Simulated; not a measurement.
The slab is cubic HfO2(111), 2x2 cell, 3 O-Hf-O trilayers, lowest trilayer fixed; cell 7.2 x 7.2 Å at 60°; about 8 Å thick over the host's atoms, 12 atoms held. Calculation: PBE-D3(BJ) (plane waves to 420 eV, PAW). Sampling: 2x2x1 k points. Some slab states were started with spin and the others were run without it. No spin-orbit coupling. Slab thickness, cell and mesh are as stated and are not converged limits. Energies are static: no zero-point or thermal part. Each state was relaxed from one prepared geometry.

One SiH3 a cell is brought to cubic HfO2(111). Relaxed result near the molecule:

```
atom    x (Å)  y (Å)   z (Å)
------  -----  -----  ------
O(2)    3.227  3.959   8.983
Si(a0)  3.476  3.954  10.658
H(a1)   3.883  2.625  11.199
H(a2)   2.132  4.312  11.224
H(a3)   4.458  5.016  11.032
```

Problem. What is the adsorption energy against the free SiH3 and the slab before, and how much of it is dispersion?

Solution. -1.28 eV (negative: bound); the D3 term gives -0.28 eV of it, the free SiH3 being spin-polarised. Bonds to the surface: O(2)-Si(a0) 1.69 Å.

The cubic phase is not the stable one at low temperature (that is monoclinic); the slab is cut from it, its cell and bottom layer are held, and the free layers may rumple.
